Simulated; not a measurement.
# What pressure 75 GPa does to CuI

Base system: CuI in the zinc blende structure (space group F-43m, No. 216; a = 6.0209 Å).

One thing is altered: cell and atoms relaxed at a pressure of 75 GPa.

Computed with plane-wave PAW DFT at the r2SCAN level (unnamed code 500 eV), no spin-orbit coupling, earlier PAW set. Settings: 10×10×10 k-points, 0.05 eV Fermi–Dirac smearing.

The volume per atom shrinks by 10.60 Å³, from 27.28 Å³ to 16.68 Å³ and the density rises by 3.68 g/cm³, from 5.80 g/cm³ to 9.48 g/cm³. The lattice parameter a falls by 91.1 pm (602.1 pm → 511.0 pm) and the shortest interatomic distance shrinks by 39.4 pm, from 260.7 pm to 221.3 pm. The enthalpy H = E + PV relative to the base's energy is +9.33 eV/atom and the band gap decreases by 0.113 eV, from 1.67 eV to 1.55 eV. The gap character changes from direct at Γ to indirect, Γ → a point near X, and the smallest direct gap grows by 1.95 eV to 3.62 eV. The width of the top valence band grows by 2.90 eV to 4.47 eV and the hole mass (degenerate bands, along [100]) becomes 0.25 mₑ (at Γ) (base: 0.29, 0.71, 0.71 mₑ (at Γ)). The valley order (the lowest conduction-band minima on the path, energy above the VBM, named in the base's zone) goes from Γ 1.67 eV; L along ⟨111⟩ 2.56 eV; X along ⟨100⟩ 2.90 eV to a point along ⟨100⟩, 0.87 of the way from Γ to X, 1.55 eV; L along ⟨111⟩ 2.88 eV; Γ 3.62 eV.

Spin-orbit coupling, missing from the scalar runs, can matter with I. Load acts through the strain it causes; cell and atoms are relaxed under it. Effective masses come from finite differences of ±0.01 Å⁻¹. Stability against distortions was not tested. Tetrahedral semiconductors of this kind turn to denser phases somewhere between about 1 and 50 GPa; those were not computed, so zinc blende CuI at 75 GPa is a hypothetical cell, past the real transition. The final runs are not spin-polarised.
